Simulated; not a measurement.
The parent structure is a 12-atom supercell of TiGe₂ (space group Fddd, No. 70) at its relaxed geometry.

```yaml
crystal:
  lattice:
    - [0.00000, 4.31004, 4.37445]
    - [5.03527, 0.00000, 0.00000]
    - [0.00000, 4.31004, -4.37445]
  atoms:
    - { symbol: Ti, position: [0.50000, 0.75000, 0.00000] }
    - { symbol: Ti, position: [0.00000, 0.25000, 0.50000] }
    - { symbol: Ti, position: [0.00000, 0.50000, 0.00000] }
    - { symbol: Ti, position: [0.50000, 0.00000, 0.50000] }
    - { symbol: Ge, position: [0.33196, 0.25000, 0.83196] }
    - { symbol: Ge, position: [0.83196, 0.75000, 0.33196] }
    - { symbol: Ge, position: [0.66804, 0.25000, 0.16804] }
    - { symbol: Ge, position: [0.16804, 0.75000, 0.66804] }
    - { symbol: Ge, position: [0.66804, 0.50000, 0.66804] }
    - { symbol: Ge, position: [0.16804, 0.00000, 0.16804] }
    - { symbol: Ge, position: [0.33196, 0.50000, 0.33196] }
    - { symbol: Ge, position: [0.83196, 0.00000, 0.83196] }
```

The values are results of r2SCAN, no SOC, earlier PAW set, not measurements.

One neutral defect a cell, atoms relaxed at fixed cell.

One change was made to it. Results:

The pressure goes from zero to 10.1 GPa; the largest displacement of a host atom from its site in the perfect cell is 0.13 Å.

What was done to the base?
A) Sn on a Ge site
B) H interstitial (started 1.62 Å from the nearest host atom)
C) Ti vacancy
D) Ca on a Ti site

D, Ca on a Ti site. For comparison, the pressure in the other runs: Sn on a Ge site gives 5.3 GPa; H interstitial (started 1.62 Å from the nearest host atom) gives 2.1 GPa; Ti vacancy gives -0.5 GPa.

The cell is small, so the values are those of an ordered compound at a high defect concentration; dilute-limit values will differ. The final runs are not spin-polarised.
